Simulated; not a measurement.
## SiO2, pressure series

Consider SiO2 (space group P3_221, No. 154; a = 5.020 Å, c = 5.509 Å).

Cell and atoms are relaxed at each pressure.

Levels (PAW, earlier PAW set): PBE (420 eV, no spin-orbit coupling); r2SCAN (500 eV, no SOC).

The base cell above is that of PBE; each level relaxes its own structures.

```json
[
 {"case": "pressure −2 GPa", "volume per atom, PBE": "14.23 Å³", "volume per atom, r2SCAN": "13.44 Å³"},
 {"case": "pressure −1 GPa", "volume per atom, PBE": "13.84 Å³", "volume per atom, r2SCAN": "12.98 Å³"},
 {"case": "pressure 0.9 GPa", "volume per atom, PBE": "13.03 Å³", "volume per atom, r2SCAN": "12.34 Å³"},
 {"case": "pressure 2.1 GPa", "volume per atom, PBE": "12.64 Å³", "volume per atom, r2SCAN": "12.02 Å³"},
 {"case": "pressure 4.5 GPa", "volume per atom, PBE": "12.02 Å³", "volume per atom, r2SCAN": "11.51 Å³"},
 {"case": "pressure 9 GPa", "volume per atom, PBE": "11.19 Å³", "volume per atom, r2SCAN": "10.81 Å³"},
 {"case": "pressure 15 GPa", "volume per atom, PBE": "10.42 Å³", "volume per atom, r2SCAN": "10.13 Å³"},
 {"case": "pressure 22.5 GPa", "volume per atom, PBE": "9.70 Å³", "volume per atom, r2SCAN": "9.49 Å³"},
 {"case": "pressure 30 GPa", "volume per atom, PBE": "9.16 Å³", "volume per atom, r2SCAN": "9.00 Å³"}
]
```

PBE lies above r2SCAN in every row, by 0.16 Å³ to 0.86 Å³. They put the cases in the same order.

Load acts through the strain it causes; cell and atoms are relaxed under it. No phonon test of stability was made. Competing high-pressure phases were not computed.
